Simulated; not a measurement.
Start of a relaxation of NiGe (MnP type start, 16-atom cell) (held in this type by symmetry, stable or not):

```yaml
crystal:
  lattice:
    - [-5.32965, 3.45092, 0.00000]
    - [5.32965, 3.45092, 0.00000]
    - [0.00000, -3.45092, -5.77073]
  atoms:
    - { symbol: Ge, position: [0.67330, 0.49438, 0.41768] }
    - { symbol: Ge, position: [0.17330, 0.99438, 0.41768] }
    - { symbol: Ge, position: [0.82670, 0.00562, 0.58232] }
    - { symbol: Ge, position: [0.32670, 0.50562, 0.58232] }
    - { symbol: Ge, position: [0.74438, 0.42329, 0.91768] }
    - { symbol: Ge, position: [0.24438, 0.92329, 0.91768] }
    - { symbol: Ge, position: [0.75562, 0.07671, 0.08232] }
    - { symbol: Ge, position: [0.25562, 0.57671, 0.08232] }
    - { symbol: Ni, position: [0.52676, 0.03472, 0.31148] }
    - { symbol: Ni, position: [0.02676, 0.53472, 0.31148] }
    - { symbol: Ni, position: [0.97324, 0.46528, 0.68852] }
    - { symbol: Ni, position: [0.47324, 0.96528, 0.68852] }
    - { symbol: Ni, position: [0.78471, 0.77676, 0.81148] }
    - { symbol: Ni, position: [0.28471, 0.27676, 0.81148] }
    - { symbol: Ni, position: [0.71529, 0.72324, 0.18852] }
    - { symbol: Ni, position: [0.21529, 0.22324, 0.18852] }
```

These are PBE (plane waves to 420 eV, PAW) values and carry that method's errors. Scalar-relativistic, without spin–orbit coupling; the runs are not spin-polarised. Its k-point mesh 6×6×6, Fermi–Dirac width 0.05 eV.

Held fixed: nothing of the cell; free forces relaxed under 0.03 eV/Å.

Problem. What does it relax into, and how much energy is released?

Solution. The energy falls by 0.229 eV, and the end has space group Pnma, which the start had and the run cannot lower.

```yaml
crystal:
  lattice:
    - [-5.39133, 3.49105, 0.00000]
    - [5.39133, 3.49105, 0.00000]
    - [0.00000, -3.49105, -5.83442]
  atoms:
    - { symbol: Ge, position: [0.67583, 0.48606, 0.41189] }
    - { symbol: Ge, position: [0.17583, 0.98606, 0.41189] }
    - { symbol: Ge, position: [0.82417, 0.01394, 0.58811] }
    - { symbol: Ge, position: [0.32417, 0.51394, 0.58811] }
    - { symbol: Ge, position: [0.73606, 0.42583, 0.91189] }
    - { symbol: Ge, position: [0.23606, 0.92583, 0.91189] }
    - { symbol: Ge, position: [0.76394, 0.07417, 0.08811] }
    - { symbol: Ge, position: [0.26394, 0.57417, 0.08811] }
    - { symbol: Ni, position: [0.52689, 0.03287, 0.30975] }
    - { symbol: Ni, position: [0.02689, 0.53287, 0.30975] }
    - { symbol: Ni, position: [0.97311, 0.46713, 0.69025] }
    - { symbol: Ni, position: [0.47311, 0.96713, 0.69025] }
    - { symbol: Ni, position: [0.78287, 0.77689, 0.80975] }
    - { symbol: Ni, position: [0.28287, 0.27689, 0.80975] }
    - { symbol: Ni, position: [0.71713, 0.72311, 0.19025] }
    - { symbol: Ni, position: [0.21713, 0.22311, 0.19025] }
```
